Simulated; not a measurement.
Y on the 1x1 (0001) surface of hexagonal WC (cut with top plane W), one in a 2x2 cell, energies for each (29.6 Å²). Energies are against an atom of hcp Y, without zero-point or thermal terms; each row is named by its start. No converged result for: 1 more start.

Host crystal: hexagonal WC, a metal or without a clear band gap (PBE).

Calculation: PBE (plane waves to 420 eV, PAW).

Model: 29-atom slab, 8.4 Å thick at the start under the adsorbate (thin: gaps and levels are the slab's own), 6x6x1 mesh, Fermi-Dirac 0.1 eV, dipole correction, 12 atoms held, the rest relaxed; each run with such symmetry as its start has; no spin, no spin-orbit, no U, no dispersion correction.

A negative adsorption energy means that the adsorbate is more stable on the surface than in its reference. Starts that drift may end in the same place. Heights count from the host atoms within 0.3 Å of the top one.

```csv
starting site,E_ads (eV),height (Å),nearest host atom (Å),bonded to,Δ work function (eV),lateral drift (Å)
over C at depth 1.4 Å,?,2.40,W 2.95,3 W,?,0.0
hollow W-W-W,0.10,2.36,W 2.93,3 W,-2.67,0.0
bridge W-W (span 2.9 Å),0.10,2.36,W 2.93,3 W,-2.67,0.8
```

Question: Some entries are withheld; supply them.

Answer: 
- over C at depth 1.4 Å, E_ads (eV): 0.24
- over C at depth 1.4 Å, Δ work function (eV): -2.72
